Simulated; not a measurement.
Band offsets of LiF less MgO at a (001) junction, both in the rock salt type on the lattice of MgO, plain interfaces, from a 6/6 superlattice relaxed at PBE. Every level ran on that geometry; hybrids on coarser meshes.

Levels used, each named beside its values: PBE (plane waves to 420 eV, PAW); HSE06 (plane waves to 420 eV, PAW). Geometries and values that name no level are of the first. No spin–orbit coupling; PBE gaps are too small against experiment. Its k-point mesh 8×8×1, Fermi–Dirac width 0.01 eV. HSE06 ran on meshes of its own (7×7×5, 6×6×1); its edges and gaps are taken over the mesh and over extra points off it, mostly where PBE has its edges.

```csv
level,valence offset (eV),conduction offset (eV),alignment
PBE,-2.72,+1.12,type I
"HSE06 edges, PBE line-up",…,…,…
HSE06,…,…,–
```

Task: Some entries are withheld; supply them.

Result: 
- HSE06 edges, PBE line-up, valence offset (eV): -3.17
- HSE06 edges, PBE line-up, conduction offset (eV): +1.20
- HSE06 edges, PBE line-up, alignment: type I
- HSE06, valence offset (eV): -3.18
- HSE06, conduction offset (eV): +1.19

Against the last row, PBE's valence offset differs by +0.46 eV and its conduction offset by -0.07 eV (PBE less that row).
